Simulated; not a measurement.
Cell and atoms of molten hafnium silicate (Hf9Si21O60): The frame is taken from the liquid, at a set temperature of 3300 K (mean kinetic temperature of the stretch 3540 K), run with the CHGNet potential and a short-range wall. O atoms were pushed apart under 1.9 Å during the dynamics, to hinder bonds among them. The volume is set by the preparation, not predicted. It is a model cell: composition and starting density were chosen by hand, and all elements were melted together. The stretch lasted under a few ps.

```
CELL_PARAMETERS angstrom
     10.66943     0.00000     0.00000
      0.00000    10.66943     0.00000
      0.00000     0.00000    10.66943
ATOMIC_POSITIONS crystal
  Hf 0.04739 0.38974 0.25676
  Hf 0.03998 0.05689 0.35423
  Hf 0.72484 0.25920 0.83202
  Hf 0.46749 0.81472 0.04648
  Hf 0.65317 0.27248 0.53891
  Hf 0.86422 0.97912 0.64194
  Hf 0.67362 0.55218 0.81621
  Hf 0.44589 0.65397 0.48779
  Hf 0.08270 0.63792 0.96447
  Si 0.14182 0.73069 0.63768
  Si 0.73556 0.27294 0.21703
  Si 0.71638 0.56123 0.40113
  Si 0.33123 0.25241 0.32879
  Si 0.57910 0.46039 0.05545
  Si 0.36471 0.18358 0.58506
  Si 0.00970 0.37279 0.90408
  Si 0.41029 0.96300 0.77173
  Si 0.79798 0.86226 0.36273
  Si 0.28884 0.05842 0.02411
  Si 0.15481 0.31983 0.71402
  Si 0.65444 0.98589 0.87693
  Si 0.37168 0.32340 0.12978
  Si 0.83249 0.82235 0.93478
  Si 0.62797 0.03897 0.31120
  Si 0.09231 0.93749 0.86326
  Si 0.24936 0.82124 0.37955
  Si 0.98562 0.50643 0.52785
  Si 0.27808 0.62599 0.19828
  Si 0.40642 0.66991 0.77638
  Si 0.91669 0.66507 0.20641
  O  0.16684 0.71610 0.30208
  O  0.82307 0.00663 0.35177
  O  0.53322 0.61878 0.69400
  O  0.21563 0.32003 0.37280
  O  0.99938 0.51342 0.87018
  O  0.05785 0.34966 0.03172
  O  0.44561 0.31111 0.25698
  O  0.49293 0.01285 0.89817
  O  0.24486 0.74846 0.52844
  O  0.88456 0.29427 0.18434
  O  0.23463 0.28296 0.17432
  O  0.00149 0.64980 0.56415
  O  0.00691 0.55664 0.15516
  O  0.66795 0.88851 0.00916
  O  0.23315 0.21023 0.61099
  O  0.86870 0.33185 0.92185
  O  0.47857 0.26925 0.59406
  O  0.01332 0.22909 0.36340
  O  0.64903 0.86366 0.26621
  O  0.40373 0.82396 0.43839
  O  0.62714 0.60030 0.00951
  O  0.35779 0.74851 0.13280
  O  0.92383 0.93678 0.88597
  O  0.80105 0.19527 0.66460
  O  0.24190 0.69313 0.74984
  O  0.78001 0.71355 0.82575
  O  0.43510 0.66641 0.91458
  O  0.27318 0.99793 0.86049
  O  0.69879 0.11899 0.92966
  O  0.01164 0.04089 0.54424
  O  0.39345 0.96056 0.11684
  O  0.12399 0.03883 0.98237
  O  0.68105 0.39877 0.68882
  O  0.61011 0.38493 0.92887
  O  0.35276 0.20506 0.00572
  O  0.73468 0.29276 0.37917
  O  0.93302 0.79764 0.28890
  O  0.39228 0.59904 0.29602
  O  0.08203 0.51206 0.38188
  O  0.16206 0.80455 0.94813
  O  0.84567 0.50580 0.49057
  O  0.65875 0.14382 0.20674
  O  0.79733 0.61178 0.26346
  O  0.07372 0.85915 0.70991
  O  0.80153 0.82997 0.53752
  O  0.58977 0.09474 0.43428
  O  0.64893 0.39857 0.17267
  O  0.36702 0.14247 0.41873
  O  0.60020 0.45108 0.41890
  O  0.09511 0.44526 0.60201
  O  0.41953 0.44759 0.04983
  O  0.20407 0.95398 0.39630
  O  0.20794 0.53155 0.11381
  O  0.64709 0.68692 0.42390
  O  0.43594 0.81344 0.71813
  O  0.27542 0.38626 0.75026
  O  0.68462 0.95123 0.74311
  O  0.92955 0.72868 0.04185
  O  0.42648 0.03551 0.65918
  O  0.04998 0.23631 0.79088
```

These are PBE, scalar-relativistic without spin-orbit coupling (plane waves to 420 eV, PAW) values and carry that method's errors. Sampling: the zone centre alone; Fermi-Dirac width 0.1 eV; no spin polarisation.

**Question.** What static pressure (without the ions' kinetic part) does the frame have on this sampling and cutoff?

**Answer.** 1.04 GPa

**Question.** Give the DFT forces beside those of the CHGNet potential, and the mean absolute difference of the components.

**Answer.** 
| atom | Fx | Fy | Fz | Fx CHGNet | Fy CHGNet | Fz CHGNet |
|---|---|---|---|---|---|---|
| Hf1 | 2.30 | -3.28 | -2.32 | 2.27 | -2.57 | -2.18 |
| Hf2 | -1.99 | 0.82 | 3.83 | -1.30 | 0.00 | 3.38 |
| Hf3 | 2.83 | 3.68 | -1.48 | 2.47 | 3.48 | -1.24 |
| Hf4 | 8.89 | 2.53 | -6.49 | 8.24 | 2.01 | -6.22 |
| Hf5 | 1.60 | 1.06 | -2.10 | 0.98 | 0.44 | -0.12 |
| Hf6 | 0.56 | -0.10 | -1.69 | 0.61 | -0.16 | -1.62 |
| Hf7 | -1.12 | -0.24 | -0.22 | -1.25 | 0.24 | -0.07 |
| Hf8 | 2.43 | 0.80 | -3.85 | 1.84 | 1.17 | -3.34 |
| Hf9 | 2.56 | -1.29 | 4.46 | 2.54 | 0.13 | 3.80 |
| Si10 | -2.74 | -1.05 | -0.68 | -2.49 | -0.70 | -0.62 |
| Si11 | 2.51 | 3.38 | 3.74 | 2.03 | 3.21 | 2.75 |
| Si12 | 0.93 | -4.23 | -0.23 | 1.61 | -2.90 | -0.40 |
| Si13 | -2.09 | -0.90 | 1.30 | -0.89 | -1.22 | 1.37 |
| Si14 | -0.92 | 1.09 | 0.02 | -1.20 | 1.31 | -0.09 |
| Si15 | 4.29 | -5.99 | -3.26 | 4.81 | -5.78 | -2.94 |
| Si16 | -0.68 | -5.52 | -1.69 | -2.33 | -4.82 | -2.29 |
| Si17 | -2.25 | -4.53 | 6.34 | -1.73 | -4.96 | 7.34 |
| Si18 | -1.22 | -4.01 | 1.47 | -1.06 | -4.18 | 1.73 |
| Si19 | 0.31 | 0.86 | -3.13 | 0.75 | 0.26 | -1.97 |
| Si20 | 0.17 | -0.89 | -4.74 | -0.15 | -1.20 | -4.86 |
| Si21 | -3.97 | 1.67 | 5.39 | -4.34 | 1.57 | 5.79 |
| Si22 | -1.76 | -0.27 | -7.00 | -1.60 | 0.09 | -7.05 |
| Si23 | -1.69 | -3.59 | 0.77 | -1.57 | -3.53 | 0.77 |
| Si24 | 3.45 | -3.10 | -2.52 | 3.13 | -3.38 | -2.91 |
| Si25 | 3.78 | -2.47 | 2.72 | 3.20 | -2.75 | 1.88 |
| Si26 | 2.25 | -3.67 | 2.70 | 1.98 | -3.36 | 2.72 |
| Si27 | 4.59 | 1.39 | -3.85 | 4.64 | 1.87 | -4.03 |
| Si28 | 0.79 | 2.73 | 4.15 | 1.25 | 3.29 | 3.60 |
| Si29 | -1.96 | 3.04 | -3.71 | -1.78 | 3.27 | -3.84 |
| Si30 | 2.41 | 1.45 | -1.27 | 2.49 | 1.66 | -1.80 |
| O31 | 2.98 | 0.36 | -2.52 | 3.07 | 0.17 | -2.57 |
| O32 | 1.07 | 2.43 | -0.37 | 0.55 | 2.78 | -0.54 |
| O33 | -1.43 | -1.55 | -0.04 | -1.21 | -1.69 | -0.13 |
| O34 | -2.18 | 2.96 | 2.97 | -2.60 | 2.88 | 2.13 |
| O35 | -0.44 | 3.60 | -3.54 | 0.24 | 2.62 | -3.39 |
| O36 | 3.55 | -0.27 | 4.71 | 4.18 | -0.55 | 5.37 |
| O37 | 3.06 | -0.10 | 0.22 | 2.49 | -0.13 | 0.40 |
| O38 | 1.65 | -2.65 | -1.61 | 1.60 | -2.66 | -1.97 |
| O39 | -2.01 | -1.16 | 0.23 | -1.44 | -0.99 | 0.09 |
| O40 | -2.42 | -0.09 | 0.05 | -2.19 | -0.06 | 0.50 |
| O41 | -0.63 | -1.08 | 0.41 | -1.30 | -0.64 | 1.18 |
| O42 | 3.21 | 5.25 | 3.57 | 3.41 | 5.26 | 3.78 |
| O43 | -1.61 | 1.79 | -0.81 | -1.59 | 1.25 | -0.23 |
| O44 | 3.59 | -0.89 | -3.04 | 3.43 | -0.74 | -3.24 |
| O45 | -7.43 | 1.19 | 2.48 | -7.47 | 1.22 | 2.46 |
| O46 | -4.87 | -0.82 | -1.88 | -4.42 | -1.06 | -2.09 |
| O47 | 1.76 | 2.04 | 0.89 | 1.97 | 1.79 | 0.53 |
| O48 | 0.16 | -1.82 | -0.24 | 0.15 | -0.85 | -0.39 |
| O49 | 1.18 | 3.92 | 1.99 | 1.75 | 4.20 | 2.49 |
| O50 | 1.43 | -0.72 | -2.93 | 0.95 | -1.22 | -2.39 |
| O51 | 0.70 | -0.61 | -0.02 | 0.69 | -0.44 | -0.03 |
| O52 | -8.16 | -6.56 | 5.81 | -8.22 | -6.62 | 5.52 |
| O53 | 0.34 | -0.22 | -1.01 | 0.62 | -0.15 | -0.81 |
| O54 | -1.36 | -2.45 | -0.45 | -1.27 | -2.25 | -0.71 |
| O55 | 0.70 | -2.73 | 0.62 | 0.60 | -3.20 | 0.54 |
| O56 | 1.08 | 1.16 | 1.80 | 0.97 | 1.08 | 1.80 |
| O57 | -0.25 | 0.72 | 3.33 | -0.10 | 0.37 | 2.98 |
| O58 | 2.67 | -1.50 | -2.30 | 2.04 | -1.26 | -2.33 |
| O59 | 0.28 | -2.24 | 1.47 | 0.51 | -1.91 | 1.27 |
| O60 | -1.85 | -0.73 | -1.09 | -2.23 | -0.84 | -0.93 |
| O61 | -3.46 | 4.83 | -1.18 | -3.62 | 5.21 | -1.32 |
| O62 | -0.78 | 1.09 | 3.15 | -0.25 | 1.25 | 2.72 |
| O63 | 0.35 | 1.65 | 1.92 | 0.08 | 1.16 | 1.27 |
| O64 | 0.99 | -0.16 | -2.64 | 1.25 | -0.58 | -2.68 |
| O65 | 0.45 | -1.69 | 1.43 | 0.67 | -1.24 | 1.26 |
| O66 | 1.23 | -1.56 | -2.02 | 0.83 | -0.86 | -2.08 |
| O67 | -1.71 | 0.82 | 0.35 | -1.51 | 0.62 | 0.22 |
| O68 | -0.12 | -0.73 | 2.60 | 0.07 | -0.92 | 2.83 |
| O69 | -3.38 | 0.04 | 1.82 | -3.20 | -0.54 | 1.57 |
| O70 | -2.49 | 0.68 | -1.34 | -2.37 | 0.16 | -1.12 |
| O71 | -4.58 | -0.20 | -1.43 | -4.85 | -0.65 | -1.53 |
| O72 | -0.83 | -1.63 | -1.81 | -0.38 | -1.21 | -1.87 |
| O73 | -3.90 | -2.56 | 2.29 | -4.08 | -3.02 | 2.34 |
| O74 | -0.45 | 0.71 | 1.09 | -0.34 | 0.58 | 0.78 |
| O75 | 0.99 | 3.11 | -2.48 | 0.95 | 3.23 | -2.66 |
| O76 | -0.16 | 0.55 | 3.45 | -0.12 | 0.62 | 3.77 |
| O77 | 0.61 | -0.90 | -0.54 | 0.84 | -1.17 | -0.29 |
| O78 | 0.18 | -0.88 | 2.12 | -0.02 | -0.90 | 1.74 |
| O79 | 0.54 | 3.06 | 1.67 | 1.35 | 2.37 | 1.29 |
| O80 | 0.52 | -4.64 | 3.87 | 0.51 | -5.09 | 4.22 |
| O81 | 1.69 | -0.97 | 1.56 | 1.31 | -1.32 | 2.02 |
| O82 | -2.70 | 4.10 | -1.45 | -3.10 | 4.33 | -1.54 |
| O83 | 0.29 | 0.79 | -2.18 | -0.04 | 0.51 | -2.07 |
| O84 | -2.71 | 1.86 | 1.80 | -3.10 | 0.93 | 2.08 |
| O85 | -0.50 | 1.91 | 1.47 | -0.56 | 2.55 | 1.36 |
| O86 | 1.76 | 2.15 | 2.42 | 1.64 | 1.85 | 2.54 |
| O87 | 2.08 | -0.91 | -2.88 | 2.22 | -0.81 | -3.16 |
| O88 | -2.94 | 2.11 | -0.77 | -2.89 | 1.96 | -0.49 |
| O89 | -0.55 | 7.39 | -8.05 | -0.81 | 7.83 | -8.41 |
| O90 | 0.58 | 3.39 | 0.37 | 1.21 | 4.31 | 0.36 |
(forces in eV/Å)
Mean absolute difference 0.327 eV/Å against an r.m.s. DFT component of 2.64 eV/Å.
